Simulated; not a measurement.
**SiC, carrier doping**

Consider SiC (space group Pnma, No. 62).

```yaml
crystal:
  lattice:
    - [5.87548, 0.00000, 0.00000]
    - [0.00000, 3.14082, 0.00000]
    - [0.00000, 0.00000, 5.19692]
  atoms:
    - { symbol: Si, position: [0.65909, 0.75000, 0.90493] }
    - { symbol: Si, position: [0.84091, 0.25000, 0.40493] }
    - { symbol: Si, position: [0.34091, 0.25000, 0.09507] }
    - { symbol: Si, position: [0.15909, 0.75000, 0.59507] }
    - { symbol: C, position: [0.32659, 0.75000, 0.89422] }
    - { symbol: C, position: [0.17341, 0.25000, 0.39422] }
    - { symbol: C, position: [0.67341, 0.25000, 0.10578] }
    - { symbol: C, position: [0.82659, 0.75000, 0.60578] }
```

Carriers are added at fixed cell with a uniform background; the Fermi–Dirac width is that of 300 K.

Levels (PAW): PBE (420 eV, spin-orbit coupling left out); PBEsol (420 eV, spin-orbit coupling left out).

The base cell above is that of PBE; each level relaxes its own structures.

Notes on the quantities. Fermi level from band edge: Fermi level relative to the doped band's edge (positive inside the band; to 0.05 eV).

```json
[
 {"case": "electrons 2.0×10^21 cm⁻³", "Fermi level from band edge, PBE": "+0.40 eV", "Fermi level from band edge, PBEsol": "+0.40 eV"},
 {"case": "electrons 3.0×10^21 cm⁻³", "Fermi level from band edge, PBE": "+0.50 eV", "Fermi level from band edge, PBEsol": "+0.50 eV"},
 {"case": "electrons 7.0×10^21 cm⁻³", "Fermi level from band edge, PBE": "+0.75 eV", "Fermi level from band edge, PBEsol": "+0.80 eV"},
 {"case": "electrons 2.0×10^22 cm⁻³", "Fermi level from band edge, PBE": "+1.25 eV", "Fermi level from band edge, PBEsol": "+1.30 eV"},
 {"case": "holes 2.0×10^21 cm⁻³", "Fermi level from band edge, PBE": "+0.30 eV", "Fermi level from band edge, PBEsol": "+0.30 eV"},
 {"case": "holes 3.0×10^21 cm⁻³", "Fermi level from band edge, PBE": "+0.35 eV", "Fermi level from band edge, PBEsol": "+0.35 eV"},
 {"case": "holes 7.0×10^21 cm⁻³", "Fermi level from band edge, PBE": "+0.50 eV", "Fermi level from band edge, PBEsol": "+0.50 eV"},
 {"case": "holes 2.0×10^22 cm⁻³", "Fermi level from band edge, PBE": "+0.85 eV", "Fermi level from band edge, PBEsol": "+0.85 eV"}
]
```

The two levels differ by at most 0.05 eV. They put the cases in the same order.

Charged cell with a jellium background: band edges are those of the host's band count, and energies are not comparable with the neutral cell. Each relaxation kept the symmetry of its starting cell; stability was not tested. The base is a generated model structure; SiC need not exist in this form. This is not the ambient-pressure structure of SiC.
